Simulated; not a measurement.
Consider AlP in the zinc blende structure (space group F-43m, No. 216).

```
AlP
1.0
    0.00000     2.75388     2.75388
    2.75388     0.00000     2.75388
    2.75388     2.75388     0.00000
P Al
1 1
Direct
  0.25000   0.25000   0.25000
  0.00000   0.00000   0.00000
```

Cartesian axes are those of the cell as printed.

Calculations: unnamed code, PBE, PAW, cutoff 420 eV, spin-orbit coupling left out.

Strains are applied to the cell and any free atomic positions relax; under biaxial strain the out-of-plane vector relaxes too.

One change was made to it. Results:

The valence-band top at Γ (three highest levels, from the VBM) becomes 0.00, -0.16, -0.16 eV (base: 0.00, 0.00, 0.00 eV); the smallest direct gap falls by 0.273 eV (3.09 eV → 2.81 eV).

**Question.** Which change produced these results?
(A) biaxial strain +0.78 %, plane normal [111], relaxed out of plane
(B) uniaxial strain ε_zz = +0.81 %
(C) uniaxial strain ε_yy = +2.12 %
(D) biaxial strain +1.86 %, plane normal [001], relaxed out of plane
(E) tensor shear ε_xz = −1.01 %

**Answer.** D, biaxial strain +1.86 %, plane normal [001], relaxed out of plane. For comparison, the valence-band top at Γ in the other runs: uniaxial strain ε_zz = +0.81 % gives 0.00, 0.00, -0.04 eV; tensor shear ε_xz = −1.01 % gives 0.00, -0.08, -0.16 eV; biaxial strain +0.78 %, plane normal [111], relaxed out of plane gives 0.00, -0.09, -0.09 eV; uniaxial strain ε_yy = +2.12 % gives 0.00, 0.00, -0.10 eV.

Stability against distortions was not tested.
